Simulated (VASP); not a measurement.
Cu3Au: transverse stress against strain

Cu3Au (L1_2, Pm-3m, 12.805 Å³/atom and stress up to 0.07 GPa in the relaxed cell, cube axes along x, y and z) under an equal strain ε along x and y, with z held. PBEsol in VASP (plane waves, PAW), 480 eV, 12×12×12 Γ-centred mesh, Methfessel-Paxton smearing 0.10 eV; ions are relaxed, or left where forces stay under 0.02 eV/Å, within the symmetry of each cell. Stress is positive for a compressed cell.

Here s stands for strain and y for stress zz.

```
strain (%)  stress zz (GPa)
----------  ---------------
-1.50                  4.78
-1.00                  3.04
-0.50                  1.47
0.00                   0.07
0.50                  -1.40
1.00                  -2.82
1.50                  -4.19
3.00                      ?
```

Fit y of the 7 rows that show it with a straight line. Means: s 0, y 0.136. About the means, the sum of products is -20.750 and the sum of squares of s is 7.0000; the slope is their ratio. Least squares gives y = 0.136 - 2.9643·s. Residuals (row less fit): 0.198, -0.060, -0.148, -0.066, -0.054, 0.008, 0.120; standard error 0.131 (degrees of freedom: 5). The slope gives the elastic constant 2C12 = about 300 GPa.

Task: What does the fit predict for y at s = 3.00, and how far is the calculated value from it?

Result: y = 0.136 - 2.9643 × 3.0 = -8.757 GPa. The calculation gives -7.57 GPa, 1.187 GPa above the prediction (9.6 % of the range of y in the table). The row lies outside the fitted rows, so this is an extrapolation. From the scatter of the fitted rows alone, a prediction at this place has a standard error of 0.205 GPa, so the miss is 5.8 times that.

A polynomial of degree 2 through the 12 other runs of the series gives -7.55 there, so most of the miss is curvature that the fit leaves out. In a metal these values are sensitive to mesh and smearing; energies are taken to zero smearing, stresses follow the free energy. Spin-orbit coupling is left out, which can shift these values for the heavy elements here. Rows are the converged runs of the series near zero and its far end, less any whose ions stayed unrelaxed beside relaxed ones; series whose fitted rows scatter by over a few per cent of the range, as at a crossing or softening among them, aren't shown in this form. Most that stay on the fit to the last digits aren't either.
